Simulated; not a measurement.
(GaN)2/(MgO)6 wurtzite (11-20) superlattice on GaN (MgO held in this type, which need not be the stable form), space group Pca2_1.

```xyz
32
Lattice="5.5739 0.0000 0.0000 0.0000 5.2437 0.0000 0.0000 0.0000 13.2306" Properties=species:S:1:pos:R:3 pbc="T T T"
Ga    -0.0139    -0.0581     0.0590
N     -0.0409     1.8765     0.0324
Ga     3.7299     2.5637     0.0590
N      3.7568     4.4984     0.0324
Ga     2.7730    -0.0581     1.5593
N      2.7461     1.8765     1.5859
Ga     0.9429     2.5637     1.5593
N      0.9698     4.4984     1.5859
Mg     0.0138    -0.0184     3.2475
O      0.0428     2.0063     3.2494
Mg     3.7021     2.6034     3.2475
O      3.6731     4.6282     3.2494
Mg     2.7777     0.0169     4.9232
O      2.8217     2.0206     4.9377
Mg     0.9382     2.6387     4.9232
O      0.8942     4.6424     4.9377
Mg     0.0003     0.0174     6.5963
O      0.0285     2.0255     6.5858
Mg     3.7156     2.6393     6.5963
O      3.6874     4.6473     6.5858
Mg     2.7873     0.0174     8.2526
O      2.8155     2.0255     8.2631
Mg     0.9287     2.6393     8.2526
O      0.9005     4.6473     8.2631
Mg    -0.0092     0.0169     9.9257
O      0.0348     2.0206     9.9112
Mg     3.7252     2.6387     9.9257
O      3.6812     4.6424     9.9112
Mg     2.8007    -0.0184    11.6014
O      2.8298     2.0063    11.5994
Mg     0.9152     2.6034    11.6014
O      0.8862     4.6282    11.5994
```

Calculation: PBE (plane waves to 420 eV, PAW). No spin–orbit coupling; PBE gaps are too small against experiment. Its k-point mesh 4×5×2, Fermi–Dirac width 0.01 eV.

Q: List the levels next to the gap at Γ of this cell's own (folded) zone, from the top of the valence band (the table ends after a fixed count of bands, which can cut a degenerate set).

A: 
```
band  E − E_v (eV)
----  ------------
v4          -0.904
v3          -0.802
v2          -0.098
v1           0.000
c1           2.047
c2           3.773
c3           4.028
c4           5.641
```
